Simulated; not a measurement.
Levels about the gap of amorphous Si$_{30}$O$_{18}$ (48 atoms in a cell of 859 Å³, 2.19 g/cm³; zone centre alone, so wide bands show as single levels with stretches between that a denser mesh fills), at the geometry that PBE relaxed, where it gives 0.1 GPa on a denser mesh. The participation number counts the atoms over which a state spreads; weights are charges in smoothed Voronoi cells. The levels come from a single point, so bond lengths are those of that geometry. Method of the levels: PBE, scalar-relativistic without spin-orbit coupling. Sampling: the zone centre alone; Fermi-Dirac width 0.02 eV; no spin polarisation. The usual formal charges leave 84 electrons over, as expected in a silicon-rich oxide, where Si–Si bonds hold such electrons. Undercoordinated Si atoms can put levels into the gap, so the level spacing at the Fermi energy needn't be the band gap. At PBE the highest filled level is more localised than the levels around it, though it still spreads over about nine atoms (a band-tail or defect state).

The cell was made by melting and quenching with the CHGNet potential and then relaxed with DFT. O atoms were pushed apart under 1.9 Å during the dynamics, to hinder bonds among them. The hot cell started wider than the set density and was brought back towards it in steps. It is the lowest in DFT energy of 2 quenches. It is a model cell: composition and starting density were chosen by hand, and all elements were melted together. No dispersion term was used. Its density started from a set value of 2.20 and ended at 2.19 g/cm³. The quench (nominally 280 K/ps over its main leg) was far faster than any real one, so the model tends to hold more defects than a real film. Values belong to this one cell and scatter from quench to quench. Volume and shape were free in the relaxation. On a 2×2×2 Γ-centred mesh force components of up to 0.37 eV/Å stay, since the relaxation ran on the zone centre alone.

```json
[
 {"E - E(highest filled), eV": "-0.93", "filling": "filled", "participation number": "21.3", "largest on": "Si, 3 neighbours", "weight Si": "0.80", "weight O": "0.20"},
 {"E - E(highest filled), eV": "-0.82", "filling": "filled", "participation number": "19.8", "largest on": "Si, 4 neighbours", "weight Si": "0.85", "weight O": "0.15"},
 {"E - E(highest filled), eV": "-0.73", "filling": "filled", "participation number": "18.9", "largest on": "Si, 4 neighbours", "weight Si": "0.87", "weight O": "0.13"},
 {"E - E(highest filled), eV": "-0.38", "filling": "filled", "participation number": "20.6", "largest on": "Si, 3 neighbours", "weight Si": "0.81", "weight O": "0.19"},
 {"E - E(highest filled), eV": "-0.23", "filling": "filled", "participation number": "14.8", "largest on": "Si, 2 neighbours", "weight Si": "0.89", "weight O": "0.11"},
 {"E - E(highest filled), eV": "-0.11", "filling": "filled", "participation number": "17.5", "largest on": "Si, 3 neighbours", "weight Si": "0.88", "weight O": "0.12"},
 {"E - E(highest filled), eV": "0.00", "filling": "filled", "participation number": "9.3", "largest on": "Si, 3 neighbours", "weight Si": "0.88", "weight O": "0.12"},
 {"E - E(highest filled), eV": "1.29", "filling": "empty", "participation number": "22.0", "largest on": "Si, 3 neighbours", "weight Si": "0.86", "weight O": "0.14"},
 {"E - E(highest filled), eV": "1.50", "filling": "empty", "participation number": "26.2", "largest on": "Si, 4 neighbours", "weight Si": "0.84", "weight O": "0.16"},
 {"E - E(highest filled), eV": "1.71", "filling": "empty", "participation number": "26.1", "largest on": "Si, 3 neighbours", "weight Si": "0.87", "weight O": "0.13"},
 {"E - E(highest filled), eV": "1.90", "filling": "empty", "participation number": "23.7", "largest on": "Si, 4 neighbours", "weight Si": "0.89", "weight O": "0.11"},
 {"E - E(highest filled), eV": "2.04", "filling": "empty", "participation number": "17.6", "largest on": "Si, 4 neighbours", "weight Si": "0.87", "weight O": "0.13"},
 {"E - E(highest filled), eV": "2.11", "filling": "empty", "participation number": "23.9", "largest on": "Si, 4 neighbours", "weight Si": "0.85", "weight O": "0.15"},
 {"E - E(highest filled), eV": "2.27", "filling": "empty", "participation number": "26.4", "largest on": "Si, 4 neighbours", "weight Si": "0.83", "weight O": "0.17"}
]
```

Most localised among these is the filled level at 0.00 eV. Its largest weight on one atom is on a Si atom with 3 neighbours (Si 2.38 Å, Si 2.40 Å, Si 2.43 Å).
